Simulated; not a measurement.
The starting structures come from a database of crystals and need not be the phases stable at ambient conditions.

 Where the default PAW files enter, the runs use the earlier of the program's two default sets.

# Evanescent states of Au$_{2}$S (Pn-3m, not sure to be the ambient phase, 6 atoms a cell, 24.4 Å³ an atom) along the normal of (001)

Computed with r2SCAN (plane waves, PAW).

The gap is the functional's own, uncorrected, and κ follows it; spin-orbit coupling is left out.

Energies count from the valence-band top; κ is the least over a 6×6 mesh across the current.

| E (eV) | κ (1/Å) | where |
|---|---|---|
| 0.07 | 0.054 | Γ |
| 0.20 | 0.090 | Γ |
| 0.33 | 0.112 | Γ |
| 0.46 | 0.128 | Γ |
| 0.58 | … | Γ |
| 0.71 | … | Γ |
| 0.84 | … | Γ |
| 0.97 | … | Γ |
| 1.10 | … | Γ |
| 1.24 | … | Γ |
| 1.36 | … | Γ |
| 1.50 | … | Γ |
| 1.62 | … | Γ |
| 1.75 | … | Γ |
| 1.89 | … | Γ |
| 2.02 | 0.113 | Γ |
| 2.15 | 0.095 | Γ |
| 2.27 | 0.072 | Γ |
| 2.40 | 0.027 | Γ |

Task: Complete the blanks.

Result: 
- 0.58, κ (1/Å): 0.139
- 0.71, κ (1/Å): 0.147
- 0.84, κ (1/Å): 0.152
- 0.97, κ (1/Å): 0.155
- 1.10, κ (1/Å): 0.157
- 1.24, κ (1/Å): 0.156
- 1.36, κ (1/Å): 0.154
- 1.50, κ (1/Å): 0.150
- 1.62, κ (1/Å): 0.144
- 1.75, κ (1/Å): 0.136
- 1.89, κ (1/Å): 0.126
